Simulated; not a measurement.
A structure of Ag 3C slid on a slip plane off equilibrium:

```xyz
9
Lattice="2.9333 0.0000 0.0000 -1.4667 2.5403 0.0000 0.0000 0.8468 21.5554" Properties=species:S:1:pos:R:3 pbc="T T T"
Ag     0.0000     0.0000     0.0000
Ag     0.0000     1.6936     2.3950
Ag     0.0000     3.3871     4.7901
Ag     0.0000     0.0000     7.1851
Ag     0.0000     1.6936     9.5802
Ag     0.0000     3.3871    11.9752
Ag     0.0000     0.0000    14.3702
Ag     0.0000     1.6936    16.7653
Ag     0.0000     3.3871    19.1603
```

Computed with PBE (plane waves to 420 eV, PAW). Scalar-relativistic, without spin–orbit coupling. Its k-point mesh 27×27×5, Fermi–Dirac width 0.1 eV.

### Question
What forces act on the atoms (eV/Å, in the order given)?

### Answer
| atom | Fx | Fy | Fz |
|---|---|---|---|
| Ag1 | 0.000 | -0.014 | 0.210 |
| Ag2 | 0.000 | 0.007 | 0.011 |
| Ag3 | 0.000 | 0.000 | 0.001 |
| Ag4 | 0.000 | 0.000 | 0.000 |
| Ag5 | 0.000 | 0.000 | 0.000 |
| Ag6 | 0.000 | 0.000 | 0.000 |
| Ag7 | 0.000 | 0.000 | -0.001 |
| Ag8 | 0.000 | -0.007 | -0.011 |
| Ag9 | 0.000 | 0.014 | -0.210 |
